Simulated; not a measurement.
KTaO3: response to strain

Base system: KTaO₃ in the cubic perovskite structure (space group Pm-3m, No. 221).

```yaml
crystal:
  lattice:
    - [4.02436, 0.00000, 0.00000]
    - [0.00000, 4.02436, 0.00000]
    - [0.00000, 0.00000, 4.02436]
  atoms:
    - { symbol: K, position: [0.00000, 0.00000, 0.00000] }
    - { symbol: Ta, position: [0.50000, 0.50000, 0.50000] }
    - { symbol: O, position: [0.50000, 0.00000, 0.50000] }
    - { symbol: O, position: [0.00000, 0.50000, 0.50000] }
    - { symbol: O, position: [0.50000, 0.50000, 0.00000] }
```

Cartesian axes are those of the cell as printed.

Strains are applied to the cell and any free atomic positions relax; under biaxial strain the out-of-plane vector relaxes too.

Method: Kohn–Sham DFT with the PBE functional, run with PAW and 420 eV plane waves, without spin-orbit coupling.

Notes on the quantities. pressure: mean of the normal stresses, compression positive.

| variant | band gap | out-of-plane strain | pressure |
|---|---|---|---|
| base | 2.16 eV | – | 0.01 GPa |
| biaxial strain −2.50 %, plane normal [111], relaxed out of plane | 2.15 eV | +2.03 % | 6.13 GPa |
| biaxial strain −2.00 %, plane normal [111], relaxed out of plane | 2.16 eV | +1.61 % | 4.85 GPa |
| biaxial strain −1.50 %, plane normal [111], relaxed out of plane | 2.16 eV | +1.19 % | 3.60 GPa |
| biaxial strain −1.00 %, plane normal [111], relaxed out of plane | 2.16 eV | ___ | 2.38 GPa |
| biaxial strain −0.50 %, plane normal [111], relaxed out of plane | 2.16 eV | ___ | ___ |

**Question.** Complete the table.

**Answer.** 
- biaxial strain −1.00 %, plane normal [111], relaxed out of plane, out-of-plane strain: +0.79 %
- biaxial strain −0.50 %, plane normal [111], relaxed out of plane, out-of-plane strain: +0.39 %
- biaxial strain −0.50 %, plane normal [111], relaxed out of plane, pressure: 1.18 GPa

With Ta present, leaving out spin-orbit coupling can change the band edges. Whether these cells are dynamically stable was not tested.
